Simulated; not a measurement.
# P_N in wurtzite AlN

All values below come from PBE, PAW (plane waves to 420 eV). Cell: 96 sites, 3×2×2; final energies on a 2×2×2 shifted mesh. Site at the start: the N site. Energies of charged states are corrected for periodic images (point charge plus alignment at distant sites). Dielectric constants: PBE linear response of the host. Host gap at this level: 4.03 eV. A cell of this size leaves errors of a few tenths of an eV. The semilocal functional narrows the gap, so deep levels can fall outside it. Spin–orbit coupling is left out. Each state is the lowest found from its start.

Formation energies E_f are given with the Fermi level at the valence-band maximum. Chemical conditions: Al-rich (Δμ(N) = -2.74 eV, Δμ(P) = -1.26 eV, bounded by zinc-blende AlP; only phases computed here count, gases as isolated molecules at 0 K); N-rich (Δμ(N) = 0.00 eV, Δμ(P) = -0.69 eV, bounded by P3N5 (C2/c); only phases computed here count, gases as isolated molecules at 0 K). Reference phases: N: N2 molecule in a box, P: black phosphorus.

```json
[
 {"charge": "+1", "moment (μB)": "1.0", "largest move off a lattice site (Å)": "0.48", "image correction with alignment (eV)": "0.29", "E_f, Al-rich (eV)": "2.28", "E_f, N-rich (eV)": "4.44"},
 {"charge": "0", "moment (μB)": "not spin-polarised", "largest move off a lattice site (Å)": "0.35", "image correction with alignment (eV)": "0.00", "E_f, Al-rich (eV)": "2.57", "E_f, N-rich (eV)": "4.73"},
 {"charge": "−1*", "moment (μB)": "1.0", "largest move off a lattice site (Å)": "0.49", "image correction with alignment (eV)": "–", "E_f, Al-rich (eV)": "–", "E_f, N-rich (eV)": "–"}
]
```

* At this level the carrier isn't localised at the defect: at charge −1 electrons occupy the conduction band. Such a state is shallow or no state of the defect, and this cell gives it no level.

Transition levels above the valence-band maximum: ε(+1/0) = 0.29 eV. On the lower envelope of the bound states, inside the gap: (+1/0) at 0.29 eV.

Flagged in the runs: a host whose relaxation on this sampling wasn't shown to rest, a strain field that reaches the edge of the cell.
